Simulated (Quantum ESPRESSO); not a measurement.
Quantum ESPRESSO is run on Ga₂MgO₄ (Fd-3m, 14 atoms in the cell), and the run fails. The aim is a self-consistent single point with DFT, PBE, plane waves, GBRV 1.5 ultrasoft (PBE) pseudopotentials.

Cell that was meant: a = 5.7975 Å, b = 5.7975 Å, c = 5.7975 Å, α = 60.00°, β = 60.00°, γ = 60.00°.

Part of the input:

```fortran
&system
 ibrav = 0
 celldm(1) = 10.9556055261
 nat = 15
 ntyp = 3
 ecutwfc = 50
 ecutrho = 250
```

Output (repeated stretches shortened):

```
     This program is part of the open-source Quantum ESPRESSO suite
     for quantum simulation of materials; please cite

 %%%%%%%%%%%%%%%%%%%%%%%%%%%%%%%%%%%%%%%%%%%%%%%%%%%%%%%%%%%%%%%%%%%%%%%%%%%%%%
     Error in routine read_cards (15):
     wrong number of columns in ATOMIC_POSITIONS
 %%%%%%%%%%%%%%%%%%%%%%%%%%%%%%%%%%%%%%%%%%%%%%%%%%%%%%%%%%%%%%%%%%%%%%%%%%%%%%

     stopping ...
```

Question: From the messages shown, name the fault and mend the input.

Answer: The fault is an atom count that does not match the list of atoms; here the program stops on it instead of giving results. To fix it, make the count match the list. The program stopped before any SCF iteration.

The sound input it was made from differs as follows (other fixes are possible):
```diff
- nat = 15
+ nat = 14
```

With that input, the run converged in 12 iterations: free energy E − TS -29542.8389 eV; top of the valence band (on the code's own zero) 9.08 eV; gap on the k-point mesh 4.49 eV; pressure 20.57 GPa; largest force (vector length) 1.205 eV/Å (DFT, PBE, plane waves, GBRV 1.5 ultrasoft (PBE) pseudopotentials).

On the sound input: the starting cell was generated: these elements placed on a structure prototype, without a prior relaxation; it need not be a known phase or ordering of this composition. With a pressure of about 21 GPa the cell is away from its equilibrium volume at this level. Forces in this geometry exceed 1 eV/Å. The shifted mesh does not hold Γ, so a gap read on it misses any band edge there.
